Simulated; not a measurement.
hexagonal-diamond Si (P6_3/mmc): a fit under hydrostatic pressure (both signs)

Cell and atoms relaxed with PBEsol to each stress σ (compression positive); gaps by r2SCAN with spin-orbit coupling, rigid bands (plane waves, PAW). Unloaded cell: a = b = 3.825 Å, c = 6.324 Å, α = β = 90.00°, γ = 120.00°.

| σ (GPa) | ln(V/V₀) (%) | gap (eV) |
|---|---|---|
| 0 | 0 | 0.577 |
| -5.40 | 6.64 | 0.708 |
| -3.60 | 4.20 | 0.662 |
| 1.80 | -1.84 | 0.536 |
| 3.60 | -3.56 | 0.497 |
| 7.20 | -6.68 | 0.419 |
| 10.80 | -9.47 | 0.347 |

Q: Fit E_g = 0.577 eV + aσ + bσ² and ε = cσ + dσ² to the loaded rows by least squares.

A: a = -0.0232 eV/GPa, b = 1.75e-04 eV/GPa²; c = -1.10 %/GPa, d = 0.0212 %/GPa².

Q: One run was withheld, at σ = -1.80 GPa. Predict its gap and its ln(V/V₀), then set them beside the run.

A: E_g = 0.577 + (-0.0232)(-1.80) + (1.75e-04)(-1.80)² = 0.619 eV and ε = (-1.10)(-1.80) + (0.0212)(-1.80)² = 2.05 %. The run gave 0.619 eV and 2.00 %, misses of 0.000 eV and 0.05 percentage points.

Gaps are resolved to about 0.01 eV; third decimals are kept for the arithmetic. Every relaxation keeps the hexagonal-diamond phase (space group P6_3/mmc under this load), so a transition, a distortion that breaks the symmetry or fracture can't show.

Si (P6_3/mmc) is not the form stable at room temperature and pressure; it is a metastable, high-pressure, high- or low-temperature or hypothetical form.
